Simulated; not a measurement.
HfS2 on ZrS2 (ZrS2 octahedral (1T); HfS2 octahedral (1T); with S of the lower layer towards S of the upper; facing atoms over hollows or bridges; layers strained to one cell), space group P3m1.

```yaml
crystal:
  lattice:
    - [3.64892, 0.00000, 0.00000]
    - [-1.82446, 3.16006, 0.00000]
    - [0.00000, 0.00000, 26.90000]
  atoms:
    - { symbol: S, position: [0.66667, 0.33333, 0.31570] }
    - { symbol: Zr, position: [0.00000, 0.00000, 0.37016] }
    - { symbol: S, position: [0.33333, 0.66667, 0.42463] }
    - { symbol: S, position: [0.00000, 0.00000, 0.57602] }
    - { symbol: Hf, position: [0.33333, 0.66667, 0.62984] }
    - { symbol: S, position: [0.66667, 0.33333, 0.68365] }
```

Computed with PBE (plane waves to 420 eV, PAW). Scalar-relativistic, without spin–orbit coupling; PBE gaps are too small against experiment. Its k-point mesh 9×9×1, Fermi–Dirac width 0.01 eV. A dipole correction is on. The atoms were relaxed in a fixed cell without a dispersion term, so the layers sit too far apart and couple too weakly.

List the levels next to the gap at Γ of this cell's own (folded) zone, from the top of the valence band (the table ends after a fixed count of bands, which can cut a degenerate set).


```csv
band,E − E_v (eV)
v4,-0.008
v3,-0.008
v2,0.000
v1,0.000
c1,1.677
c2,1.677
c3,2.067
c4,2.067
```
